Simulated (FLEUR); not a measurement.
FLEUR run on Dy (P6_3/mmc, 2 atoms in the cell): self-consistent single point.

Method of the run: LDA (Perdew-Zunger), all-electron FLAPW (FLEUR), scalar-relativistic valence in FLEUR.

```yaml
crystal:
  lattice:
    - [3.57873, 0.00000, 0.00000]
    - [-1.78937, 3.09927, 0.00000]
    - [0.00000, 0.00000, 5.48164]
  atoms:
    - { symbol: Dy, position: [0.33333, 0.66667, 0.25000], spin: 5.0 }
    - { symbol: Dy, position: [0.66667, 0.33333, 0.75000], spin: 5.0 }
```
(The spins are starting values, not results.)

Reference input (self-consistent single point, DFT, PBE, all-electron FLAPW (FLEUR), scalar-relativistic valence): Kmax = 3.8 1/bohr; GmaxXC = 11.4 1/bohr; xcFunctional = pbe; jspins = 2; l_soc = F; mode = gauss; fermiSmearingEnergy = 0.00367493 Htr; mesh (inpgen div1-3) = 9 9 5; inpgen gamma flag = false; Gmax = 11.4 1/bohr; numbands = 0; maxIterBroyd = 40. This run's input differs from it in these lines:

```diff
@@ -14,2 +14,3 @@
 &comp jspins=2 /
+&exco xctyp='pz' /
 &kpt div1=9 div2=9 div3=5 /
@@ -26,3 +27,3 @@
       <coreElectrons ctail="T" frcor="F" kcrel="0" coretail_lmax="0"/>
-      <xcFunctional name="pbe" relativisticCorrections="F"/>
+      <xcFunctional name="pz" relativisticCorrections="F"/>
       <magnetism jspins="2"/>
```

Log, with long lists cut:

```
 Iteration:     1   Distance:      92.16310614 me/bohr^3
 Iteration:     2   Distance:      55.08707950 me/bohr^3
 Iteration:     3   Distance:      47.48650778 me/bohr^3
 Iteration:     4   Distance:      48.15398216 me/bohr^3
 Iteration:     5   Distance:      17.91622594 me/bohr^3
   [... 91 lines left out ...]
 Iteration:    97   Distance:       1.47423155 me/bohr^3
 Iteration:    98   Distance:       1.44421759 me/bohr^3
 Iteration:    99   Distance:       1.56917862 me/bohr^3
 Iteration:   100   Distance:       1.45363175 me/bohr^3
 Run finished successfully
 Stop message:
   all done

[file out, last iteration]
             iter=    100
[...]
          total density-effective poten   -4.1610437286E+04
          total charge density-energy d   -5.1319470688E+02
 Updated energy parameters for spin:           1
 Updated energy parameters for spin:           2
[...]
 fermi energy and band-weighting factors:

[...]
   [... lines left out ...]
          first approx. to ef    (T=0)  :   0.305735 htr   (energy of the highest occ. eigenvalue)
          total moment                 =     9.11145
 Direct bandgap for spin            1 :    3.6381965427825236E-003  Htr
 Direct bandgap for spin            2 :    6.9224545128143689E-005  Htr
 ---->    free energy=                    -24320.9567040501 htr
   [... lines left out ...]
SPIN-2 FORCE FOR ATOM TYPE=  1  X=  3.381   Y= -1.952   Z=  2.590      FX_SP = 0.000000 FY_SP = 0.000000 FZ_SP = 0.000000
 ***** TOTAL FORCES ON ATOMS *****
 TOTAL FORCE FOR ATOM TYPE=  1  X=  3.381   Y= -1.952   Z=  2.590
                       FX_TOT= 0.000000 FY_TOT= 0.000000 FZ_TOT= 0.000000
No new postions, force convergence required= 0.00001; max force distance= 0.00000
---->    distance of charge densities for spin  1                 it=  100:     0.004022 me/bohr**3
---->    distance of charge densities for spin  2                 it=  100:     1.453420 me/bohr**3
---->    distance of charge densities for it=  100:     1.453220 me/bohr**3
---->    distance of spin densities for it=  100:     1.453632 me/bohr**3
GENERALIZED ANDERSON MIXING: alpha=   0.05000 History-length=21
     ******* it=100  is completed********
```

The run ended unconverged after 100 iterations. 

The starting cell comes from a database of computed structures (which also holds hypothetical and non-ambient phases and stackings), without a prior relaxation at this level. Its lattice was rescaled by a random factor within 2.5 % of one. Spin-orbit coupling is off. Values depend on the basis (sphere radii, cutoffs, local orbitals), which need not be converged.

Cost on one core of a shared machine: roughly 7 min.
